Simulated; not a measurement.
HF on monolayer 1H MoS2, one in a 3x3 cell, energies for each (79.0 Å²). Energies are against HF(g), without zero-point or thermal terms; each row is named by its start.

Host crystal: monolayer 1H MoS2, with a band gap (PBE, scalar-relativistic without spin-orbit coupling).

All values below come from PBE with D3(BJ) dispersion (plane waves to 420 eV, PAW).

Model: 29-atom slab, 2x2x1 mesh, Fermi-Dirac 0.01 eV, dipole correction, 1 atoms held, the rest relaxed; each run with such symmetry as its start has; no spin, no spin-orbit, no U.

A negative adsorption energy means that the adsorbate is more stable on the surface than in its reference. Starts that drift may end in the same place. Heights count from the host atoms within 0.3 Å of the top one.

```json
[
 {"starting site": "top S", "E_ads (eV)": "-0.17", "height (Å)": "3.15", "nearest host atom (Å)": "S 3.16", "bonded to": "none within bonding distance", "change of the vacuum step (eV)": "0.95", "lateral drift (Å)": "0.1"},
 {"starting site": "over Mo at depth 1.6 Å", "E_ads (eV)": "-0.18", "height (Å)": "2.93", "nearest host atom (Å)": "S 3.16", "bonded to": "none within bonding distance", "change of the vacuum step (eV)": "0.79", "lateral drift (Å)": "0.7"},
 {"starting site": "hollow S-S-S", "E_ads (eV)": "-0.18", "height (Å)": "2.90", "nearest host atom (Å)": "S 3.15", "bonded to": "none within bonding distance", "change of the vacuum step (eV)": "0.77", "lateral drift (Å)": "0.6"},
 {"starting site": "bridge S-S (span 3.2 Å)", "E_ads (eV)": "-0.18", "height (Å)": "2.94", "nearest host atom (Å)": "S 3.16", "bonded to": "none within bonding distance", "change of the vacuum step (eV)": "0.80", "lateral drift (Å)": "0.5"}
]
```
